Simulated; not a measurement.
Be₅Au (F-43m, No. 216): properties by level of theory

| level (code) | lattice parameter a (Å) | cohesive energy (eV/atom) | enthalpy of formation (eV/atom) |
|---|---|---|---|
| BLYP | 6.156 | 2.93 | -0.056 |
| PBEsol | 6.072 | 4.06 | -0.118 |
| PBE-D3(BJ) | 6.012 | 4.12 | -0.090 |
| PBEsol-D3(BJ) | 5.992 | 4.40 | -0.118 |

Caveats: an element that serves as reference has a cell well above its measured volume (BLYP). The program's density-functional and Hartree–Fock values are scalar-relativistic unless marked +SOC, with PAW data made under PBE.

Free atoms are spin-polarised, in the lowest state found; at levels without +SOC their spin–orbit coupling is left out.

The computed numbers hold no vibrational or temperature effects.

The program is a first-principles code.
